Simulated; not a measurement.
Starting structure for a Na slab with (110) faces (20 atoms a cell, 5 planes), at the in-plane lattice given.

```xyz
20
Lattice="8.5800 0.0000 0.0000 4.2900 6.0670 0.0000 0.0000 0.0000 33.0000" Properties=species:S:1:pos:R:3 pbc="T T T"
Na     0.0000     0.0000     8.0000
Na     4.2900     0.0000     8.0000
Na     2.1450     3.0335     8.0000
Na     6.4350     3.0335     8.0000
Na     8.5800     3.0335    11.0335
Na     4.2900     3.0335    11.0335
Na     6.4350     0.0000    11.0335
Na     2.1450     0.0000    11.0335
Na    -0.0296    -0.0249    14.0511
Na     4.2860     0.0086    14.0866
Na     2.1722     3.0635    14.0945
Na     6.4551     3.0427    14.0636
Na     8.5647     3.0089    17.0710
Na     4.2608     3.0098    17.0864
Na     6.4330     0.0105    17.1216
Na     2.1730     0.0300    17.1271
Na     0.0185     0.0072    20.1286
Na     4.2730    -0.0257    20.1042
Na     2.1164     3.0111    20.1217
Na     6.4351     3.0459    20.1565
```

All values below come from PBE (plane waves to 420 eV, PAW).

Set-up: 20 atoms; mesh 4x5x1; 0.1 eV smearing; dipole correction on; the 8 atoms of the lower two planes held at their start, the rest relaxed; no symmetry held; no spin, no spin-orbit, no U.

Where do the atoms end up after relaxation, and how much energy is released?

the energy falls by 0.042 eV. The start's lattice is wider than PBE's own for bulk Na, so all the free planes close up towards the held ones, and the moves add up towards the top; they aren't the relaxation of the surface alone. Largest moves (Å, atoms counted from 1):

```
atom     Δx     Δy     Δz
----  -----  -----  -----
Na20   0.00  -0.02  -0.44
Na19   0.02   0.02  -0.41
Na17  -0.02  -0.02  -0.41
Na18   0.01   0.02  -0.38
Na16  -0.03  -0.03  -0.28
Na15   0.00  -0.02  -0.27
Na14   0.03   0.02  -0.23
Na13   0.01   0.03  -0.22
Na11  -0.03  -0.03  -0.15
Na10   0.01  -0.01  -0.14
Na12  -0.02  -0.01  -0.12
Na9    0.03   0.03  -0.10
```

Path of the relaxation:

| step | E − E_final (eV) | largest force component (eV/Å) |
|---|---|---|
| 1 | 0.042 | 0.070 |
| 2 | 0.029 | 0.060 |
| 3 | 0.006 | 0.013 |
| 4 | 0.000 | 0.010 |
